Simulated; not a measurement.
Here is the system:

End structure of the (111) surface of fluorite in its 1x1 cell (cut with top plane F, bottom plane F), outermost plane spacing 0.80 Å in the ideal cut:

```yaml
crystal:
  lattice:
    - [3.89616, 0.00000, 0.00000]
    - [-1.94808, 3.37417, 0.00000]
    - [0.00000, 0.00000, 46.50000]
  atoms:
    - { symbol: F, position: [0.00000, 0.00000, 0.17477] }
    - { symbol: Ca, position: [0.33333, 0.66667, 0.19226] }
    - { symbol: F, position: [0.66667, 0.33333, 0.20945] }
    - { symbol: F, position: [0.33333, 0.66667, 0.24324] }
    - { symbol: Ca, position: [0.66667, 0.33333, 0.26047] }
    - { symbol: F, position: [0.00000, 0.00000, 0.27759] }
    - { symbol: F, position: [0.66667, 0.33333, 0.31180] }
    - { symbol: Ca, position: [0.00000, 0.00000, 0.32892] }
    - { symbol: F, position: [0.33333, 0.66667, 0.34603] }
    - { symbol: F, position: [0.00000, 0.00000, 0.38024] }
    - { symbol: Ca, position: [0.33333, 0.66667, 0.39735] }
    - { symbol: F, position: [0.66667, 0.33333, 0.41446] }
    - { symbol: F, position: [0.33333, 0.66667, 0.44867] }
    - { symbol: Ca, position: [0.66667, 0.33333, 0.46578] }
    - { symbol: F, position: [0.00000, 0.00000, 0.48290] }
    - { symbol: F, position: [0.66667, 0.33333, 0.51710] }
    - { symbol: Ca, position: [0.00000, 0.00000, 0.53422] }
    - { symbol: F, position: [0.33333, 0.66667, 0.55133] }
    - { symbol: F, position: [0.00000, 0.00000, 0.58554] }
    - { symbol: Ca, position: [0.33333, 0.66667, 0.60265] }
    - { symbol: F, position: [0.66667, 0.33333, 0.61976] }
    - { symbol: F, position: [0.33333, 0.66667, 0.65397] }
    - { symbol: Ca, position: [0.66667, 0.33333, 0.67108] }
    - { symbol: F, position: [0.00000, 0.00000, 0.68820] }
    - { symbol: F, position: [0.66667, 0.33333, 0.72241] }
    - { symbol: Ca, position: [0.00000, 0.00000, 0.73953] }
    - { symbol: F, position: [0.33333, 0.66667, 0.75676] }
    - { symbol: F, position: [0.00000, 0.00000, 0.79055] }
    - { symbol: Ca, position: [0.33333, 0.66667, 0.80774] }
    - { symbol: F, position: [0.66667, 0.33333, 0.82523] }
```

Set-up: 30 atoms, Ca10F20, 30.2 Å thick at the start; mesh 8x8x1; 0.025 eV smearing; dipole correction on; all atoms relaxed; held to the start's symmetry, so lower structures may exist; no spin, no spin-orbit, no U.

Problem. Give the surface energy (mean of both faces) at the level PBE.

Solution. 0.37 J/m²

Problem. Estimate the ionisation potential (bulk valence edge below the top vacuum level) that PBE returns for this input.

Solution. 8.17 eV

Problem. Predict the electron affinity (the ionisation potential less the bulk band gap) from PBE.

Solution. 1.03 eV

Problem. Estimate the gap of the slab on its k-mesh that PBE returns for this input.

Solution. 6.70 eV
